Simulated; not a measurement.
Effective masses and thermopower of GaP under load (space group P6_3mc)

```xyz
4
Lattice="3.7260 0.0000 0.0000 -1.8630 3.2268 0.0000 0.0000 0.0000 6.1557" Properties=species:S:1:pos:R:3 pbc="T T T"
Ga     0.0000     2.1512     0.0059
Ga     1.8630     1.0756     3.0837
P      0.0000     2.1512     2.3024
P      1.8630     1.0756     5.3803
```

Method: r2SCAN with spin-orbit coupling, rigid bands (plane waves, PAW). Condition of this run: hydrostatic pressure of 8.4 GPa (compression positive) (the target of the relaxation). How the cell was made: cell and atoms relaxed with PBEsol, then loaded as said.

| Property | Result |
|---|---|
| band gap | 1.63 eV |
| electron conductivity mass (300 K, dilute) | 0.23 (x), 0.23 (y), 1.10 (z) mₑ |
| hole conductivity mass (300 K, dilute) | 0.54 (x), 0.54 (y), 0.84 (z) mₑ |
| effective density of states N_c (300 K) | 3.6e19 cm⁻³ |
| effective density of states N_v (300 K) | 1.2e19 cm⁻³ |
| density-of-states mass, electrons | 1.27 mₑ |
| density-of-states mass, holes | 0.60 mₑ |
| Seebeck coefficient, n-type 1e19 cm⁻³, 300 K | -356 μV/K |
| best n-type power factor at 300 K for τ = 10 fs (best axis; densities from 1e16 to 1e21 cm⁻³ tried, whether or not they can be reached) | 55 μW/(cm·K²) at 3e20 cm⁻³ |
| Seebeck coefficient, p-type 1e19 cm⁻³, 300 K | 273 μV/K |
| best p-type power factor at 300 K for τ = 10 fs (best axis; densities from 1e16 to 1e21 cm⁻³ tried, whether or not they can be reached) | 7.1 μW/(cm·K²) at 1e20 cm⁻³ |

Rigid bands; masses and Seebeck coefficients take one relaxation time τ for all states and one kind of carrier; polarons and phonon drag are left out. Geometry: cell and atoms relaxed with PBEsol.

GaP under load (space group P6_3mc) is not the form stable at room temperature and pressure; it is a metastable, high-pressure, high- or low-temperature or hypothetical form.
